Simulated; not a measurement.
System: interstitial H in epsilon TaN (neutral cell). All values below come from PBE, PAW (plane waves to 420 eV).

Cell of 72 host sites held at the relaxed PBE lattice; a 2×2×2 k-point mesh shifted by half a step along c; Fermi-Dirac width 0.10 eV, spin-restricted; finite-size errors left in. Energies are static. Spin-orbit coupling is left out. Sites that were not tried may lie lower.

Barriers: single points on a 3×3×3 k-point mesh shifted by half a step along c at the bands' geometries (they differ from the bands' own by up to 0.09 eV, and are uncertain by about as much).

Relaxed starting cell (atoms counted from 1):

```xyz
73
Lattice="10.4545 0.0000 0.0000 -5.2273 9.0539 0.0000 0.0000 0.0000 8.7642" Properties=species:S:1:pos:R:3 pbc="T T T"
Ta     0.0008    -0.0043     0.0097
Ta     0.0009    -0.0044     2.9259
Ta    -0.0032     0.0028     5.8500
Ta    -2.6284     4.5501    -0.0223
Ta    -2.6284     4.5501     2.9584
Ta    -2.6204     4.5360     5.8503
Ta     5.2205    -0.0036     0.0087
Ta     5.2205    -0.0036     2.9264
Ta     5.2258    -0.0007     5.8497
Ta     2.6176     4.5298     0.0089
Ta     2.6177     4.5299     2.9266
Ta     2.6124     4.5265     5.8499
Ta     2.6200     1.5101     1.4676
Ta     2.6147     1.5108     4.3889
Ta     2.6146     1.5107     7.3108
Ta     0.0004     6.0312     1.4678
Ta    -0.0012     6.0351     4.3895
Ta    -0.0011     6.0351     7.3103
Ta     7.8377     1.4651     1.4678
Ta     7.8418     1.5059     4.3886
Ta     7.8418     1.5058     7.3113
Ta     5.2194     6.0381     1.4679
Ta     5.2220     6.0396     4.3916
Ta     5.2220     6.0395     7.3084
Ta     0.0379     2.9973     1.4677
Ta     0.0005     3.0142     4.3887
Ta     0.0005     3.0141     7.3114
Ta    -2.6142     7.5511     1.4678
Ta    -2.6167     7.5497     4.3915
Ta    -2.6166     7.5497     7.3084
Ta     5.2286     3.0138     1.4677
Ta     5.2261     3.0170     4.3896
Ta     5.2261     3.0171     7.3103
Ta     2.6068     7.5391     1.4677
Ta     2.6090     7.5440     4.3889
Ta     2.6091     7.5439     7.3108
N      2.0523     0.0011     0.0055
N      2.0525     0.0012     2.9300
N      2.0497     0.0042     5.8499
N     -0.5587     4.5304     0.0017
N     -0.5587     4.5304     2.9342
N     -0.5647     4.5236     5.8501
N      7.2740    -0.0035     0.0105
N      7.2742    -0.0036     2.9248
N      7.2760    -0.0007     5.8498
N      4.6691     4.5282     0.0073
N      4.6692     4.5282     2.9283
N      4.6644     4.5273     5.8499
N      1.5914     2.7511     0.0105
N      1.5912     2.7509     2.9250
N      1.5879     2.7508     5.8498
N     -1.0315     7.2727     0.0070
N     -1.0315     7.2726     2.9284
N     -1.0282     7.2761     5.8499
N      6.8081     2.7483     0.0018
N      6.8081     2.7483     2.9341
N      6.8170     2.7499     5.8501
N      4.1975     7.2758     0.0056
N      4.1973     7.2756     2.9300
N      4.1962     7.2796     5.8499
N     -1.0242     1.7715     0.0177
N     -1.0242     1.7715     2.9181
N     -1.0285     1.7791     5.8499
N     -3.6486     6.3165     0.0033
N     -3.6485     6.3164     2.9328
N     -3.6453     6.3110     5.8503
N      4.2019     1.7770     0.0073
N      4.2020     1.7771     2.9280
N      4.2026     1.7774     5.8497
N      1.5848     6.3025     0.0073
N      1.5846     6.3024     2.9281
N      1.5842     6.3019     5.8498
H     -2.0214     3.4988     1.4678
```

End state 1 differs by these moves (Å; atoms that move under 0.08 Å are left out):

```
atom  element    Δx    Δy    Δz
----  -------  ----  ----  ----
73          H  0.00  2.06  0.00
```

Problem. Predict the forward and backward barriers to end state 1 from PBE, PAW.

Solution. forward 0.85 eV, backward 0.85 eV; at the saddle point atom 73 has neighbours 2 N at 2.00; 2 Ta at 1.73 Å. The saddle point's order was not checked, and it lies on a symmetry element of the cell, where a band can be held.
